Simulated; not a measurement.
Start of a relaxation of fcc Cu (0 0 1) on alpha cristobalite (0 0 1) (film strained to the substrate, started from cuts of the bulks and a machine-learned relaxation; slabs Si7O16 and Cu24, which can lie off the formulas), prepared with a machine-learned potential:

```yaml
crystal:
  lattice:
    - [5.08305, 0.00000, 0.00288]
    - [0.00000, 5.08305, 0.01435]
    - [0.86298, -1.61815, 25.09040]
  atoms:
    - { symbol: Si, position: [0.18725, 0.31400, 0.21592] }
    - { symbol: Si, position: [0.69488, 0.78269, 0.07101] }
    - { symbol: Si, position: [0.69310, 0.30803, 0.14311] }
    - { symbol: Si, position: [0.20957, 0.83216, 0.28866] }
    - { symbol: O, position: [0.11128, 0.55805, 0.25884] }
    - { symbol: O, position: [0.43591, 0.40926, 0.17925] }
    - { symbol: O, position: [0.79966, 0.54850, 0.10751] }
    - { symbol: O, position: [0.93514, 0.23469, 0.18028] }
    - { symbol: O, position: [0.92870, 0.90098, 0.03170] }
    - { symbol: O, position: [0.27090, 0.05466, 0.24623] }
    - { symbol: O, position: [0.46289, 0.64082, 0.03506] }
    - { symbol: O, position: [0.59721, 0.04219, 0.10884] }
    - { symbol: Si, position: [0.13064, 0.38899, 0.50573] }
    - { symbol: Si, position: [0.69667, 0.88309, 0.36122] }
    - { symbol: Si, position: [0.64589, 0.40125, 0.43346] }
    - { symbol: O, position: [0.00904, 0.62515, 0.54832] }
    - { symbol: O, position: [0.37785, 0.48847, 0.46809] }
    - { symbol: O, position: [0.74562, 0.66157, 0.40404] }
    - { symbol: O, position: [0.88295, 0.29460, 0.46914] }
    - { symbol: O, position: [0.97751, 0.93882, 0.33093] }
    - { symbol: O, position: [0.24791, 0.15739, 0.54099] }
    - { symbol: O, position: [0.47914, 0.77522, 0.31924] }
    - { symbol: O, position: [0.58373, 0.15748, 0.39055] }
    - { symbol: Cu, position: [0.99197, 0.65332, 0.67755] }
    - { symbol: Cu, position: [0.48661, 0.65047, 0.67737] }
    - { symbol: Cu, position: [0.98781, 0.14789, 0.67772] }
    - { symbol: Cu, position: [0.49018, 0.14633, 0.67908] }
    - { symbol: Cu, position: [0.72708, 0.88620, 0.60673] }
    - { symbol: Cu, position: [0.23533, 0.87527, 0.60078] }
    - { symbol: Cu, position: [0.76847, 0.38180, 0.60528] }
    - { symbol: Cu, position: [0.27679, 0.37627, 0.61015] }
    - { symbol: Cu, position: [0.96494, 0.69301, 0.82472] }
    - { symbol: Cu, position: [0.46562, 0.69238, 0.82425] }
    - { symbol: Cu, position: [0.96543, 0.19303, 0.82341] }
    - { symbol: Cu, position: [0.46631, 0.19316, 0.82295] }
    - { symbol: Cu, position: [0.72724, 0.91904, 0.75096] }
    - { symbol: Cu, position: [0.22487, 0.91996, 0.75153] }
    - { symbol: Cu, position: [0.72741, 0.42303, 0.75083] }
    - { symbol: Cu, position: [0.22503, 0.42251, 0.75073] }
    - { symbol: Cu, position: [0.95045, 0.67748, 0.96679] }
    - { symbol: Cu, position: [0.44321, 0.80539, 0.96829] }
    - { symbol: Cu, position: [0.94664, 0.19435, 0.97332] }
    - { symbol: Cu, position: [0.45007, 0.29761, 0.97445] }
    - { symbol: Cu, position: [0.70334, 0.97493, 0.89696] }
    - { symbol: Cu, position: [0.20682, 0.96742, 0.89681] }
    - { symbol: Cu, position: [0.70646, 0.46356, 0.89690] }
    - { symbol: Cu, position: [0.20742, 0.45573, 0.89713] }
```

Level of theory: PBE (plane waves to 420 eV, PAW). No spin–orbit coupling; the runs are not spin-polarised. Its k-point mesh 5×5×1, Fermi–Dirac width 0.05 eV.

Held fixed: cell quantities a, b, gamma; free forces relaxed under 0.04 eV/Å.

### Question
What does it relax into, and how much energy is released?

### Answer
The energy falls by 1.152 eV, and the end has space group P1.

```yaml
crystal:
  lattice:
    - [5.08288, -0.00020, 0.04195]
    - [-0.00010, 5.08293, 0.03721]
    - [1.05576, -1.50572, 25.24213]
  atoms:
    - { symbol: Si, position: [0.16077, 0.41297, 0.21527] }
    - { symbol: Si, position: [0.69233, 0.87842, 0.06782] }
    - { symbol: Si, position: [0.67847, 0.39720, 0.14210] }
    - { symbol: Si, position: [0.14357, 0.93007, 0.28824] }
    - { symbol: O, position: [0.06622, 0.67006, 0.25226] }
    - { symbol: O, position: [0.42253, 0.48700, 0.17972] }
    - { symbol: O, position: [0.75986, 0.63765, 0.10494] }
    - { symbol: O, position: [0.92322, 0.32516, 0.17764] }
    - { symbol: O, position: [0.95130, 0.92301, 0.02811] }
    - { symbol: O, position: [0.23170, 0.16973, 0.25126] }
    - { symbol: O, position: [0.45055, 0.81378, 0.02876] }
    - { symbol: O, position: [0.60926, 0.13858, 0.10516] }
    - { symbol: Si, position: [0.07595, 0.48766, 0.50842] }
    - { symbol: Si, position: [0.62451, 0.95278, 0.36117] }
    - { symbol: Si, position: [0.59490, 0.47223, 0.43427] }
    - { symbol: O, position: [0.01565, 0.74755, 0.54827] }
    - { symbol: O, position: [0.32940, 0.55377, 0.46957] }
    - { symbol: O, position: [0.69089, 0.71654, 0.39925] }
    - { symbol: O, position: [0.82769, 0.40361, 0.47299] }
    - { symbol: O, position: [0.88842, 0.02276, 0.32584] }
    - { symbol: O, position: [0.12694, 0.24684, 0.54722] }
    - { symbol: O, position: [0.38890, 0.85685, 0.32361] }
    - { symbol: O, position: [0.53021, 0.21549, 0.39626] }
    - { symbol: Cu, position: [0.03815, 0.52696, 0.67943] }
    - { symbol: Cu, position: [0.53808, 0.52651, 0.67812] }
    - { symbol: Cu, position: [0.03795, 0.02876, 0.68033] }
    - { symbol: Cu, position: [0.53840, 0.02866, 0.67716] }
    - { symbol: Cu, position: [0.76137, 0.75068, 0.60595] }
    - { symbol: Cu, position: [0.27772, 0.76995, 0.60544] }
    - { symbol: Cu, position: [0.83689, 0.24736, 0.60481] }
    - { symbol: Cu, position: [0.35284, 0.26709, 0.60485] }
    - { symbol: Cu, position: [0.00194, 0.56444, 0.82472] }
    - { symbol: Cu, position: [0.50216, 0.56414, 0.82434] }
    - { symbol: Cu, position: [0.00184, 0.06682, 0.82453] }
    - { symbol: Cu, position: [0.50191, 0.06653, 0.82449] }
    - { symbol: Cu, position: [0.76862, 0.79638, 0.75178] }
    - { symbol: Cu, position: [0.27141, 0.79641, 0.75168] }
    - { symbol: Cu, position: [0.76895, 0.29665, 0.75178] }
    - { symbol: Cu, position: [0.27125, 0.29677, 0.75207] }
    - { symbol: Cu, position: [0.97607, 0.63256, 0.97075] }
    - { symbol: Cu, position: [0.45480, 0.07554, 0.97123] }
    - { symbol: Cu, position: [0.95790, 0.14819, 0.97040] }
    - { symbol: Cu, position: [0.47264, 0.55962, 0.97097] }
    - { symbol: Cu, position: [0.73309, 0.83438, 0.89672] }
    - { symbol: Cu, position: [0.23558, 0.83475, 0.89596] }
    - { symbol: Cu, position: [0.73152, 0.33418, 0.89817] }
    - { symbol: Cu, position: [0.23462, 0.33519, 0.89902] }
```
